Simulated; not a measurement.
Cell of CdI2 on CdI2 on CdI2 (CdI2 octahedral (1T); facing atoms over hollows or bridges), atoms relaxed in a fixed cell:

```xyz
9
Lattice="4.2465 0.0000 0.0000 -2.1232 3.6776 0.0000 0.0000 0.0000 34.5200" Properties=species:S:1:pos:R:3 pbc="T T T"
I      2.1232     1.2259     8.6639
Cd     0.0000     0.0000    10.3995
I      0.0000     2.4517    12.1290
I      0.0000     0.0000    15.5252
Cd     0.0000     2.4517    17.2540
I      2.1232     1.2259    18.9826
I      0.0000     2.4517    22.3973
Cd     2.1232     1.2259    24.1266
I     -2.1232     3.6776    25.8620
```

Calculation: PBE+D3(BJ) (plane waves to 420 eV, PAW). Scalar-relativistic, without spin–orbit coupling. Its k-point mesh 9×9×1, Fermi–Dirac width 0.01 eV. A dipole correction is on.

Problem. Give the plane-averaged electrostatic potential energy of an electron along the normal (the smooth PAW potential), about its mean over the cell, from 5 Å under the lowest atom to 5 Å over the highest.

Solution. 
```json
[
 {"z (Å)": "3.740", "V (eV)": "3.38"},
 {"z (Å)": "4.027", "V (eV)": "3.38"},
 {"z (Å)": "4.171", "V (eV)": "3.38"},
 {"z (Å)": "4.459", "V (eV)": "3.38"},
 {"z (Å)": "4.603", "V (eV)": "3.38"},
 {"z (Å)": "4.890", "V (eV)": "3.38"},
 {"z (Å)": "5.034", "V (eV)": "3.38"},
 {"z (Å)": "5.322", "V (eV)": "3.37"},
 {"z (Å)": "5.610", "V (eV)": "3.37"},
 {"z (Å)": "5.753", "V (eV)": "3.37"},
 {"z (Å)": "6.041", "V (eV)": "3.36"},
 {"z (Å)": "6.185", "V (eV)": "3.34"},
 {"z (Å)": "6.473", "V (eV)": "3.30"},
 {"z (Å)": "6.760", "V (eV)": "3.19"},
 {"z (Å)": "6.904", "V (eV)": "3.09"},
 {"z (Å)": "7.192", "V (eV)": "2.71"},
 {"z (Å)": "7.336", "V (eV)": "2.36"},
 {"z (Å)": "7.623", "V (eV)": "0.95"},
 {"z (Å)": "7.767", "V (eV)": "-0.26"},
 {"z (Å)": "8.055", "V (eV)": "-2.41"},
 {"z (Å)": "8.342", "V (eV)": "-2.89"},
 {"z (Å)": "8.486", "V (eV)": "-2.75"},
 {"z (Å)": "8.774", "V (eV)": "-2.90"},
 {"z (Å)": "8.918", "V (eV)": "-3.33"},
 {"z (Å)": "9.205", "V (eV)": "-4.05"},
 {"z (Å)": "9.349", "V (eV)": "-4.05"},
 {"z (Å)": "9.637", "V (eV)": "-3.88"},
 {"z (Å)": "9.925", "V (eV)": "-4.42"},
 {"z (Å)": "10.068", "V (eV)": "-4.88"},
 {"z (Å)": "10.356", "V (eV)": "-5.48"},
 {"z (Å)": "10.500", "V (eV)": "-5.43"},
 {"z (Å)": "10.788", "V (eV)": "-4.72"},
 {"z (Å)": "11.075", "V (eV)": "-4.00"},
 {"z (Å)": "11.219", "V (eV)": "-3.96"},
 {"z (Å)": "11.507", "V (eV)": "-4.13"},
 {"z (Å)": "11.651", "V (eV)": "-4.02"},
 {"z (Å)": "11.938", "V (eV)": "-3.17"},
 {"z (Å)": "12.082", "V (eV)": "-2.82"},
 {"z (Å)": "12.370", "V (eV)": "-2.86"},
 {"z (Å)": "12.657", "V (eV)": "-2.76"},
 {"z (Å)": "12.801", "V (eV)": "-2.12"},
 {"z (Å)": "13.089", "V (eV)": "0.22"},
 {"z (Å)": "13.233", "V (eV)": "1.29"},
 {"z (Å)": "13.520", "V (eV)": "2.37"},
 {"z (Å)": "13.808", "V (eV)": "2.67"},
 {"z (Å)": "13.952", "V (eV)": "2.63"},
 {"z (Å)": "14.240", "V (eV)": "2.10"},
 {"z (Å)": "14.383", "V (eV)": "1.51"},
 {"z (Å)": "14.671", "V (eV)": "-0.71"},
 {"z (Å)": "14.815", "V (eV)": "-1.87"},
 {"z (Å)": "15.103", "V (eV)": "-2.94"},
 {"z (Å)": "15.390", "V (eV)": "-2.76"},
 {"z (Å)": "15.534", "V (eV)": "-2.77"},
 {"z (Å)": "15.822", "V (eV)": "-3.53"},
 {"z (Å)": "15.966", "V (eV)": "-3.95"},
 {"z (Å)": "16.253", "V (eV)": "-4.09"},
 {"z (Å)": "16.397", "V (eV)": "-3.99"},
 {"z (Å)": "16.685", "V (eV)": "-4.19"},
 {"z (Å)": "16.972", "V (eV)": "-5.05"},
 {"z (Å)": "17.116", "V (eV)": "-5.38"},
 {"z (Å)": "17.404", "V (eV)": "-5.36"},
 {"z (Å)": "17.548", "V (eV)": "-5.02"},
 {"z (Å)": "17.835", "V (eV)": "-4.17"},
 {"z (Å)": "18.123", "V (eV)": "-4.00"},
 {"z (Å)": "18.267", "V (eV)": "-4.10"},
 {"z (Å)": "18.555", "V (eV)": "-3.92"},
 {"z (Å)": "18.698", "V (eV)": "-3.49"},
 {"z (Å)": "18.986", "V (eV)": "-2.76"},
 {"z (Å)": "19.130", "V (eV)": "-2.77"},
 {"z (Å)": "19.418", "V (eV)": "-2.93"},
 {"z (Å)": "19.705", "V (eV)": "-1.78"},
 {"z (Å)": "19.849", "V (eV)": "-0.60"},
 {"z (Å)": "20.137", "V (eV)": "1.58"},
 {"z (Å)": "20.280", "V (eV)": "2.14"},
 {"z (Å)": "20.568", "V (eV)": "2.65"},
 {"z (Å)": "20.712", "V (eV)": "2.69"},
 {"z (Å)": "21.000", "V (eV)": "2.40"},
 {"z (Å)": "21.287", "V (eV)": "1.33"},
 {"z (Å)": "21.431", "V (eV)": "0.28"},
 {"z (Å)": "21.719", "V (eV)": "-2.08"},
 {"z (Å)": "21.863", "V (eV)": "-2.74"},
 {"z (Å)": "22.150", "V (eV)": "-2.86"},
 {"z (Å)": "22.438", "V (eV)": "-2.81"},
 {"z (Å)": "22.582", "V (eV)": "-3.15"},
 {"z (Å)": "22.870", "V (eV)": "-4.01"},
 {"z (Å)": "23.013", "V (eV)": "-4.13"},
 {"z (Å)": "23.301", "V (eV)": "-3.97"},
 {"z (Å)": "23.445", "V (eV)": "-3.99"},
 {"z (Å)": "23.733", "V (eV)": "-4.70"},
 {"z (Å)": "24.020", "V (eV)": "-5.42"},
 {"z (Å)": "24.164", "V (eV)": "-5.48"},
 {"z (Å)": "24.452", "V (eV)": "-4.90"},
 {"z (Å)": "24.596", "V (eV)": "-4.44"},
 {"z (Å)": "24.883", "V (eV)": "-3.88"},
 {"z (Å)": "25.171", "V (eV)": "-4.04"},
 {"z (Å)": "25.315", "V (eV)": "-4.05"},
 {"z (Å)": "25.602", "V (eV)": "-3.35"},
 {"z (Å)": "25.746", "V (eV)": "-2.91"},
 {"z (Å)": "26.034", "V (eV)": "-2.74"},
 {"z (Å)": "26.178", "V (eV)": "-2.88"},
 {"z (Å)": "26.465", "V (eV)": "-2.44"},
 {"z (Å)": "26.753", "V (eV)": "-0.32"},
 {"z (Å)": "26.897", "V (eV)": "0.90"},
 {"z (Å)": "27.184", "V (eV)": "2.34"},
 {"z (Å)": "27.328", "V (eV)": "2.70"},
 {"z (Å)": "27.616", "V (eV)": "3.09"},
 {"z (Å)": "27.760", "V (eV)": "3.19"},
 {"z (Å)": "28.048", "V (eV)": "3.30"},
 {"z (Å)": "28.335", "V (eV)": "3.34"},
 {"z (Å)": "28.479", "V (eV)": "3.35"},
 {"z (Å)": "28.767", "V (eV)": "3.37"},
 {"z (Å)": "28.911", "V (eV)": "3.37"},
 {"z (Å)": "29.198", "V (eV)": "3.37"},
 {"z (Å)": "29.486", "V (eV)": "3.38"},
 {"z (Å)": "29.630", "V (eV)": "3.38"},
 {"z (Å)": "29.917", "V (eV)": "3.38"},
 {"z (Å)": "30.061", "V (eV)": "3.38"},
 {"z (Å)": "30.349", "V (eV)": "3.38"},
 {"z (Å)": "30.493", "V (eV)": "3.38"},
 {"z (Å)": "30.780", "V (eV)": "3.38"}
]
```
